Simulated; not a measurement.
A structure of zinc blende CdSe, (111) cell, strained to CdTe (CdSe held in this type, which need not be the stable form; held in plane at the lattice of CdTe) off equilibrium:

```yaml
crystal:
  lattice:
    - [4.68105, 0.00000, 0.00000]
    - [-2.34052, 4.05391, 0.00000]
    - [0.00000, 0.00000, 10.25894]
  atoms:
    - { symbol: Cd, position: [0.00000, 0.00000, 0.00000] }
    - { symbol: Se, position: [0.00000, 0.00000, 0.25000] }
    - { symbol: Cd, position: [0.33333, 0.66667, 0.33333] }
    - { symbol: Se, position: [0.33333, 0.66667, 0.58333] }
    - { symbol: Cd, position: [0.66667, 0.33333, 0.66667] }
    - { symbol: Se, position: [0.66667, 0.33333, 0.91667] }
```

Method: PBE (plane waves to 420 eV, PAW). Scalar-relativistic, without spin–orbit coupling. Its k-point mesh 9×9×3, Fermi–Dirac width 0.01 eV.

Q: What forces act on the atoms (eV/Å, in the order given), and what is the pressure?

A: 
```json
[
 {"atom": "Cd1", "Fx": "0.000", "Fy": "0.000", "Fz": "-0.608"},
 {"atom": "Se2", "Fx": "0.000", "Fy": "0.000", "Fz": "0.608"},
 {"atom": "Cd3", "Fx": "0.000", "Fy": "0.000", "Fz": "-0.608"},
 {"atom": "Se4", "Fx": "0.000", "Fy": "0.000", "Fz": "0.608"},
 {"atom": "Cd5", "Fx": "0.000", "Fy": "0.000", "Fz": "-0.608"},
 {"atom": "Se6", "Fx": "0.000", "Fy": "0.000", "Fz": "0.608"}
]
```

Pressure: -2.34 GPa.
